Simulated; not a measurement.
# Relaxation of the atoms of a (101) slab of HfC (cut from a parent of space group no. 225; 16 atoms in the cell) at several settings

```
HfC
1.0
    4.62965     0.00000     0.00000
    0.00000     6.54731     0.00000
    0.00000     0.00000    20.91540
Hf C
8 8
Direct
  0.00000   0.80357   0.46083
  0.50000   0.55357   0.38249
  0.00000   0.30357   0.46083
  0.50000   0.05357   0.38249
  0.00000   0.30357   0.61751
  0.50000   0.05357   0.53917
  0.00000   0.80357   0.61751
  0.50000   0.55357   0.53917
  0.00000   0.05357   0.38249
  0.50000   0.30357   0.46083
  0.00000   0.55357   0.38249
  0.50000   0.80357   0.46083
  0.00000   0.55357   0.53917
  0.50000   0.80357   0.61751
  0.00000   0.05357   0.53917
  0.50000   0.30357   0.61751
```

Base: PBE, PAW files. Its settings: basis.ecutwfc = 30.9 Ry; kpoints.mp_grid.grid = 4 3 1; hamiltonian.xc = pbe; hamiltonian.pseudopotentials = {kind: paw} (the program's default PAW files); scf.occupations.method = fermi_dirac; scf.occupations.width = 0.0073 Ry.

Each line gives the change from the base single point and the result:

- atoms moved at random; relax: default → atoms; relax.f_tol: default → 0.005 eV/Å: pressure averaged over the cell with its vacuum 0.36 GPa; largest force (vector length) 0.001 eV/Å; relaxation steps 5; free energy against the base single point -80.7 meV/atom.
- atoms moved at random; relax: default → atoms; relax.f_tol: default → 0.1 eV/Å: pressure averaged over the cell with its vacuum 0.36 GPa; largest force (vector length) 0.020 eV/Å; relaxation steps 4; free energy against the base single point -80.7 meV/atom.
- relax: default → atoms: pressure averaged over the cell with its vacuum 0.36 GPa; largest force (vector length) 0.002 eV/Å; relaxation steps 7; free energy against the base single point -80.7 meV/atom.

The starting cell comes from a database of computed structures (which also holds hypothetical and non-ambient phases and stackings), without a prior relaxation at this level. The slab is cut from that crystal, and its faces are unrelaxed. Its lattice was rescaled in the plane by a random factor within 2.5 % of one. Spin polarisation is off, though cut faces can carry moments; the slab shows no gap. In the base run, forces exceed 1 eV/Å. Without a gap this mesh is coarse (it stands for a supercell whose shortest in-plane vector is 19 Å).

Keys are those of the program.
